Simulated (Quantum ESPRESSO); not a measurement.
Quantum ESPRESSO is run on Al₂Ru (I4/mmm, 3 atoms in the cell), and the run fails. The aim is a self-consistent single point with DFT, PBEsol, plane waves, GBRV 1.5 ultrasoft (PBESOL) pseudopotentials.

Input as run:

```fortran
&CONTROL
 calculation = 'scf'
 prefix = 'pwscf'
 outdir = './work'
 pseudo_dir = './'
 tprnfor = .true.
 tstress = .true.
/
&SYSTEM
 ibrav = 0
 nat = 3
 ntyp = 2
 ecutwfc = 40
 ecutrho = 320
 occupations = 'smearing'
 smearing = 'cold'
 degauss = 0.0099958
 nbnd = 9
/
&ELECTRONS
 conv_thr = 1e-10
 mixing_beta = 0.7
/
ATOMIC_SPECIES
Al    26.9815  al_pbesol_v1.uspp.F.UPF
Ru   101.0700  ru_pbesol_v1.2.uspp.F.UPF
ATOMIC_POSITIONS {crystal}
Al    0.6592000000    0.6592000000    0.0000000000
Al    0.3408000000    0.3408000000    0.0000000000
Ru    0.0000000000    0.0000000000    0.0000000000
K_POINTS {automatic}
15 15 15  0 0 0
CELL_PARAMETERS {angstrom}
  -1.5604200000     1.5604200000     4.2218050000
   1.5604200000    -1.5604200000     4.2218050000
   1.5604200000     1.5604200000    -4.2218050000
```

Output, abridged:

```
 %%%%%%%%%%%%%%%%%%%%%%%%%%%%%%%%%%%%%%%%%%%%%%%%%%%%%%%%%%%%%%%%%%%%%%%%%%%%%%
     Error in routine setup (1):
     too few bands
 %%%%%%%%%%%%%%%%%%%%%%%%%%%%%%%%%%%%%%%%%%%%%%%%%%%%%%%%%%%%%%%%%%%%%%%%%%%%%%

     stopping ...
```

### Question
From the messages shown, name the fault and mend the input.

### Answer
The fault is too few bands; here the program stops on it instead of giving results. To fix it, raise the band count or leave it to the default. The program stopped before any SCF iteration.

An input that runs soundly differs in these lines (not the only fix; some lines may just follow from the change or write a value another way):
```diff
- nbnd = 9
```

With that input, the run converged in 11 iterations: free energy E − TS -2826.1661 eV; Fermi level (on the code's own zero) 14.05 eV; pressure -0.57 GPa; largest force (vector length) 0.033 eV/Å (DFT, PBEsol, plane waves, GBRV 1.5 ultrasoft (PBESOL) pseudopotentials).

On the sound input: the starting cell comes from a database of computed structures (which also holds hypothetical and non-ambient phases and stackings), without a prior relaxation at this level. Spin polarisation is off.
